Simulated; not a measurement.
The starting structures come from a database of crystals and need not be the phases stable at ambient conditions.

Given:

```xyz
20
Lattice="4.9278 0.0000 0.0000 0.0000 6.4144 0.0000 0.0000 0.0000 8.5484" Properties=species:S:1:pos:R:3 pbc="T T T"
Li     0.0000     3.2072     0.0000
Li     2.4639     0.0000     0.0000
Li     2.4639     0.0000     4.2742
Li     0.0000     3.2072     4.2742
Ta     2.6501     2.0066     2.1371
Ta     2.2777     4.4078     6.4113
Ta     0.1862     1.2006     6.4113
Ta     4.7416     5.2138     2.1371
O      3.3899     0.2185     2.1371
O      1.5379     6.1959     6.4113
O      0.9260     2.9887     6.4113
O      4.0018     3.4257     2.1371
O      0.8967     5.2466     0.6879
O      4.0311     1.1677     7.8605
O      3.3606     4.3749     7.8605
O      1.5672     2.0395     0.6879
O      1.5672     2.0395     3.5863
O      3.3606     4.3749     4.9621
O      4.0311     1.1677     4.9621
O      0.8967     5.2466     3.5863
```

Space group of this cell: Pnma. The cell is taken as given; by PBEsol its mean pressure is -5.2 GPa.

The current runs along the normal of the first two printed vectors. All runs by the program, plane waves and PAW, without spin-orbit coupling; the base is PBEsol.

```tsv
run	mean pressure (GPa)	gap (eV)	mid-gap κ (1/Å)
base	-5.2	3.47	0.465
all lengths scaled by 0.98	4.6	3.70	0.465
all lengths scaled by 1.02	-12.7	___	___
lda in place of pbesol	-9.1	3.39	0.460
lengths across the current scaled by 0.98, ions clamped	0.7	___	___
lengths across the current scaled by 1.02, ions clamped	-10.1	3.35	0.466
lengths along the current scaled by 0.97, ions clamped	-0.1	___	___
lengths along the current scaled by 1.03, ions clamped	-9.5	3.28	0.462
```

**Question.** Fill in the missing entries.

**Answer.** 
- all lengths scaled by 1.02, gap (eV): 3.24
- all lengths scaled by 1.02, mid-gap κ (1/Å): 0.464
- lengths across the current scaled by 0.98, ions clamped, gap (eV): 3.57
- lengths across the current scaled by 0.98, ions clamped, mid-gap κ (1/Å): 0.464
- lengths along the current scaled by 0.97, ions clamped, gap (eV): 3.63
- lengths along the current scaled by 0.97, ions clamped, mid-gap κ (1/Å): 0.467
